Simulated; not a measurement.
# Mo(P,N) alloys, WC type start, 16-atom cells

Cells and atoms relaxed. Order is of the mixed sites (0 random, negative unlike neighbours favoured); cells of high symmetry are ordered arrangements. Sheared cells and those that changed their type are left out. Enthalpies are against end members in the WC type type. The WC type type need not be the stable form of every end member, so that mixing against the stable forms can cost more.

Computed with PBE (plane waves to 420 eV, PAW). No spin–orbit coupling; the runs are not spin-polarised.

```tsv
site fractions	space group	order in the first shell	volume (Å³/atom)	mixing enthalpy (meV a site of the first mixed sublattice)
(1) P 0.125, N 0.875	Fmm2	-0.14	10.79	…
(2) P 0.500, N 0.500	C2	0.00	12.41	362
(3) P 0.500, N 0.500	Imm2	-0.50	12.52	607
(4) P 0.500, N 0.500	P-6m2	+0.50	12.22	228
(5) P 0.750, N 0.250	Cm	0.00	13.47	276
(6) P 0.875, N 0.125	Fmm2	-0.14	14.02	169
```

What belongs in the gaps?


- (1) P 0.125, N 0.875, mixing enthalpy (meV a site of the first mixed sublattice): 199
